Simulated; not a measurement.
For LaBr3 (P6₃/m, No. 176), PBE-D4 (plane waves, PAW) gives:

- lattice parameter a: 7.948 Å
- lattice parameter c: 4.497 Å

Q: What does r²SCAN+rVV10 (PAW) give for the same quantities?

A: 
- lattice constant a: 7.967 Å (goes up by 0.2 %)
- lattice parameter c: 4.506 Å (goes up by 0.2 %)

Changes are worked out from the printed values.

Unless a cell is named, each level is at its own relaxed cell (PBE-D4 30.75, r²SCAN+rVV10 30.96 Å³/atom).

The program's density-functional and Hartree–Fock values are scalar-relativistic unless marked +SOC, with PAW data made under PBE.
